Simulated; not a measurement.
Adsorption energy and surface dipole of O on the 1x1 (111) surface of fcc Pt, one in a 2x1 cell, started at the site 'hollow Pt-Pt-Pt over Pt at depth 4.6 Å', worked from the runs' numbers; total energies count from the potentials' own zero.

Level of theory: PBE (plane waves to 420 eV, PAW).

Set-up: 9 atoms, 6.9 Å thick at the start under the adsorbate (thin: gaps and levels are the slab's own); mesh 6x12x1; 0.1 eV smearing; dipole correction on; 4 atoms held, the rest relaxed; start symmetry kept, larger cells not searched; no spin, no spin-orbit, no U, no dispersion correction. At the end it is bonded to 3 Pt. In PBE it is, or lies within 0.03 eV of, the lowest of the starts that converged.

| quantity | value |
|---|---|
| slab with the adsorbate | -100747.447 eV |
| clean slab, same cell and mesh | -100181.659 eV |
| reference, ½ O2(g) | -564.968 eV |
| area of the cell | 13.65 Å² |
| change of the step from the bottom to the top vacuum level | 0.208 eV |

Problem. What is the adsorption energy against this reference?

Solution. E(slab + adsorbate) − E(slab) − E(reference) = -0.82 eV, so in this state the adsorbate is more stable than in the reference, at a coverage of 7.33 a nm².

Problem. What dipole does adsorption add to the slab along the outward normal (Helmholtz relation, ε₀ = 0.005526 e/(V·Å))?

Solution. p = −ε₀·A·ΔV = -0.016 e·Å = -0.08 D; its negative end points to the vacuum, which raises the vacuum level.
